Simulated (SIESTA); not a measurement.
**SIESTA run on SiOs (P2_13, 8 atoms in the cell): self-consistent single point**

Method of the run: SIESTA with LDA PW92, numerical atomic orbitals TZP, PseudoDojo LDA standard norm-conserving potentials (rewritten from UPF to PSML).

This input was run:

```
# files in the folder: Si.psml Os.psml (PseudoDojo LDA standard)
SystemName  SiOs
SystemLabel siesta

NumberOfAtoms                8
NumberOfSpecies              2
%block ChemicalSpeciesLabel
  1 14 Si
  2 76 Os
%endblock ChemicalSpeciesLabel
LatticeConstant              1.0 Ang
%block LatticeVectors
     4.765990000    0.000000000    0.000000000
     0.000000000    4.765990000    0.000000000
     0.000000000    0.000000000    4.765990000
%endblock LatticeVectors
AtomicCoordinatesFormat      Ang
%block AtomicCoordinatesAndAtomicSpecies
     0.785244512    1.597750488    3.168239512  1
     1.597750488    3.168239512    0.785244512  1
     3.168239512    0.785244512    1.597750488  1
     3.980745488    3.980745488    3.980745488  1
     4.180583448    2.968401552    1.797588448  2
     2.968401552    1.797588448    4.180583448  2
     1.797588448    4.180583448    2.968401552  2
     0.585406552    0.585406552    0.585406552  2
%endblock AtomicCoordinatesAndAtomicSpecies

XC.functional                LDA
XC.authors                   PW92
PAO.BasisSize                TZP
PAO.EnergyShift              0.01 Ry
MeshCutoff                   350 Ry
%block kgrid.MonkhorstPack
    6   0   0  0.0
    0   6   0  0.0
    0   0   6  0.0
%endblock kgrid.MonkhorstPack
OccupationFunction           FD
ElectronicTemperature        10 K

MaxSCFIterations             150
SCF.Mixer.Method             Pulay
SCF.Mixer.Weight             0.25
SCF.Mixer.History            6
SCF.DM.Tolerance             1.0E-05
Diag.ParallelOverK           true
WriteForces                  true
Charge.Mulliken              end
```

Output, abridged:

```
reinit: Reading from file input.fdf

reinit: System Name: SiOs
reinit: System Label: siesta

coor:   Atomic-coordinates input format  =     Cartesian coordinates
coor:                                          (in Angstroms)

siesta: Atomic coordinates (Bohr) and species
siesta:      1.48390   3.01931   5.98710  1        1
siesta:      3.01931   5.98710   1.48390  1        2
siesta:      5.98710   1.48390   3.01931  1        3
siesta:      7.52252   7.52252   7.52252  1        4
siesta:      7.90016   5.60947   3.39695  2        5
siesta:      5.60947   3.39695   7.90016  2        6
siesta:      3.39695   7.90016   5.60947  2        7
siesta:      1.10626   1.10626   1.10626  2        8

siesta: System type = bulk

initatomlists: Number of atoms, orbitals, and projectors:      8   168   200

siesta: ******************** Simulation parameters ****************************
redata: Spin configuration                          = none
redata: Time-Reversal Symmetry                      = T
redata: Number of Atomic Species                    =        2
redata: Mesh Cutoff                                 =   350.0000 Ry
redata: Net charge of the system                    =     0.0000 |e|
redata: Min. number of SCF Iter                     =        0
redata: Max. number of SCF Iter                     =      150
redata: SCF convergence failure will abort job
redata: SCF mix quantity                            = Hamiltonian
redata: Mix DM or H after convergence               =   F
redata: Recompute H after scf cycle                 =   F
redata: Mix DM in first SCF step                    =   T
redata: No kicks to SCF
redata: DM Mixing Weight for Kicks                  =     0.5000
redata: Require Harris convergence for SCF          =   F
redata: Harris energy tolerance for SCF             =     0.000100 eV
redata: Require DM convergence for SCF              =   T
   [... lines left out ...]
diag: Parallel distribution                         =     1 x     1
diag: Used triangular part                          = Lower
diag: Absolute tolerance                            =  0.100E-15
diag: Orthogonalization factor                      =  0.100E-05
diag: Memory factor                                 =  1.0000

superc: Internal auxiliary supercell:     5 x     5 x     5  =     125
superc: Number of atoms, orbitals, and projectors:   1000  21000  25000

                        Single-point calculation

superc: Internal auxiliary supercell:     5 x     5 x     5  =     125
superc: Number of atoms, orbitals, and projectors:   1000  21000  25000

outcell: Unit cell vectors (Ang):
        4.765990    0.000000    0.000000
        0.000000    4.765990    0.000000
        0.000000    0.000000    4.765990

outcell: Cell vector modules (Ang)   :    4.765990    4.765990    4.765990
outcell: Cell angles (23,13,12) (deg):     90.0000     90.0000     90.0000
outcell: Cell volume (Ang**3)        :    108.2578
new_DM -- step:     1
Initializing Density Matrix...

Attempting to read DM from file... Failed...
DM filled with atomic data:

InitMesh: MESH = 54 x 54 x 54 = 157464
InitMesh: Mesh cutoff (required, used) =   350.000   354.800 Ry

stepf: Fermi-Dirac step function
        iscf     Eharris(eV)        E_KS(eV)     FreeEng(eV)     dDmax    Ef(eV) dHmax(eV)
   scf:    1   -11407.943585   -11474.210716   -11474.210716  1.781004 -1.987142 10.240318
   scf:    2   -11491.748466   -11486.427218   -11486.427218  0.152822 -3.377679  1.946899
   scf:    3   -11486.963685   -11486.758254   -11486.758254  0.032134 -3.914641  0.572808
   scf:    4   -11486.924163   -11486.854576   -11486.854576  0.026118 -3.851049  0.070198
   scf:    5   -11486.856707   -11486.855862   -11486.855862  0.005050 -3.929778  0.031570
   scf:    6   -11486.856057   -11486.855985   -11486.855985  0.000979 -3.913472  0.001225
   scf:    7   -11486.856003   -11486.855994   -11486.855994  0.000400 -3.915967  0.000250
   scf:    8   -11486.855994   -11486.855994   -11486.855994  0.000021 -3.916039  0.000547
   scf:    9   -11486.855994   -11486.855994   -11486.855994  0.000007 -3.916235  0.000014
SCF Convergence by DM+H criterion
max |DM_out - DM_in|         :     0.0000065999
max |H_out - H_in|      (eV) :     0.0000135113
SCF cycle converged after 9 iterations

Using DM_out to compute the final energy and forces

siesta: E_KS(eV) =           -11486.8560

siesta: E_KS - E_eggbox =    -11486.8560

siesta: Atomic forces (eV/Ang):
     1    0.057508   -0.057508    0.057508
     2   -0.057508    0.057508    0.057508
     3    0.057508    0.057508   -0.057508
     4   -0.057508   -0.057508   -0.057508
     5    0.008533   -0.008534    0.008533
     6   -0.008534    0.008534    0.008534
     7    0.008533    0.008534   -0.008534
     8   -0.008534   -0.008534   -0.008534
   Tot    0.000000   -0.000000   -0.000000
   Max    0.057508
   Res    0.041110    sqrt( Sum f_i^2 / 3N )
   Max    0.057508    constrained

Stress tensor Voigt[x,y,z,yz,xz,xy] (kbar):       70.04       70.04       70.04        0.00        0.00        0.00
(Free)E + p*V (eV/cell)   -11491.5882
Target enthalpy (eV/cell)   -11486.8560

siesta: Program's energy decomposition (eV):
siesta: Ebs     =     -2329.028976
siesta: Eions   =     15634.556350
siesta: Ena     =      2527.100737
siesta: Ekin    =      3241.412147
siesta: Enl     =       654.871304
siesta: Eso     =         0.000000
siesta: Edftu   =         0.000000
siesta: DEna    =       137.339776
siesta: DUscf   =         3.587290
siesta: DUext   =         0.000000
siesta: Ex      =     -2202.761577
siesta: Ec      =      -213.849322
siesta: Exc     =     -2416.610899
siesta: Eharris =    -11486.855994
siesta: Etot    =    -11486.855994
siesta: FreeEng =    -11486.855994

siesta: Atomic forces (eV/Ang):
siesta:      1    0.057508   -0.057508    0.057508
siesta:      2   -0.057508    0.057508    0.057508
siesta:      3    0.057508    0.057508   -0.057508
siesta:      4   -0.057508   -0.057508   -0.057508
siesta:      5    0.008533   -0.008534    0.008533
siesta:      6   -0.008534    0.008534    0.008534
siesta:      7    0.008533    0.008534   -0.008534
siesta:      8   -0.008534   -0.008534   -0.008534
siesta: ----------------------------------------
   [... lines left out ...]
siesta: Cell volume =        108.257846 Ang**3
siesta:         -70.03549380        -68.95864135  kBar
   [... lines left out ...]
               5dx2-y2
   5 15.508   1.894   0.132  -0.200   0.472   1.962   1.962   1.962   0.288
              0.288   0.288   1.114   1.114   1.214   1.114   1.214  -0.101

             -0.101  -0.129  -0.101  -0.129   0.241   0.241   0.262   0.241

              0.262
   6 15.508   1.894   0.132  -0.200   0.472   1.962   1.962   1.962   0.288
              0.288   0.288   1.114   1.114   1.214   1.114   1.214  -0.101

             -0.101  -0.129  -0.101  -0.129   0.241   0.241   0.262   0.241

              0.262
   7 15.508   1.894   0.132  -0.200   0.472   1.962   1.962   1.962   0.288
              0.288   0.288   1.114   1.114   1.214   1.114   1.214  -0.101

             -0.101  -0.129  -0.101  -0.129   0.241   0.241   0.262   0.241

              0.262
   8 15.508   1.894   0.132  -0.200   0.472   1.962   1.962   1.962   0.288
              0.288   0.288   1.114   1.114   1.214   1.114   1.214  -0.101

             -0.101  -0.129  -0.101  -0.129   0.241   0.241   0.262   0.241

              0.262

mulliken: Qtot =       80.000

Mulliken Atomic Populations:
Atom #   charge [q] valence [e]  Species
     1    -0.492091    4.492091  Si
     2    -0.492091    4.492091  Si
     3    -0.492091    4.492091  Si
     4    -0.492091    4.492091  Si
     5     0.492091   15.507909  Os
     6     0.492091   15.507909  Os
     7     0.492091   15.507909  Os
     8     0.492091   15.507909  Os
 Total    -0.000000
```

The run converged in 9 iterations.

The starting cell comes from a database of computed structures (which also holds hypothetical and non-ambient phases and stackings), without a prior relaxation at this level. Values carry the incompleteness of an atom-centred basis. With a pressure of about -7 GPa the cell is away from its equilibrium volume at this level.

Cost on one core of a shared machine: roughly 70 s.
